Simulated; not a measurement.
**Effective masses and thermopower of PbSe under load (space group I4/mmm)**

```yaml
crystal:
  lattice:
    - [0.00000, 3.01228, 3.05689]
    - [3.01228, 0.00000, 3.05689]
    - [3.01228, 3.01228, 0.00000]
  atoms:
    - { symbol: Pb, position: [0.00000, 0.00000, 0.00000] }
    - { symbol: Se, position: [0.50000, 0.50000, 0.50000] }
```

Method: PBEsol with spin-orbit coupling, rigid bands (plane waves, PAW). Condition of this run: biaxial stress xx = yy = 2 GPa (compression positive) (the target of the relaxation). How the cell was made: cell and atoms relaxed with PBEsol, then loaded as said.

```
Property                                                                                                                                                             Value
---------------------------------------------------------------------------------------------------------------------------------------  ---------------------------------
band gap                                                                                                                                                           0.36 eV
electron conductivity mass (300 K, dilute)                                                                                                 0.30 (x), 0.30 (y), 0.27 (z) mₑ
hole conductivity mass (300 K, dilute)                                                                                                   0.182 (x), 0.182 (y), 0.51 (z) mₑ
effective density of states N_c (300 K)                                                                                                                        4.1e19 cm⁻³
effective density of states N_v (300 K)                                                                                                                        6.9e19 cm⁻³
density-of-states mass, electrons                                                                                                                                  1.39 mₑ
density-of-states mass, holes                                                                                                                                      1.97 mₑ
Seebeck coefficient, n-type 1e19 cm⁻³, 300 K                                                                                                                     -313 μV/K
best n-type power factor at 300 K for τ = 10 fs (best axis; densities from 1e16 to 1e21 cm⁻³ tried, whether or not they can be reached)       17.4 μW/(cm·K²) at 1e20 cm⁻³
Seebeck coefficient, p-type 1e19 cm⁻³, 300 K                                                                                                                      397 μV/K
best p-type power factor at 300 K for τ = 10 fs (best axis; densities from 1e16 to 1e21 cm⁻³ tried, whether or not they can be reached)         65 μW/(cm·K²) at 3e20 cm⁻³
```

Rigid bands; masses and Seebeck coefficients take one relaxation time τ for all states and one kind of carrier; polarons and phonon drag are left out. With spin-orbit coupling this level can invert the band order at L, and then gap and masses differ in kind from the real crystal's.
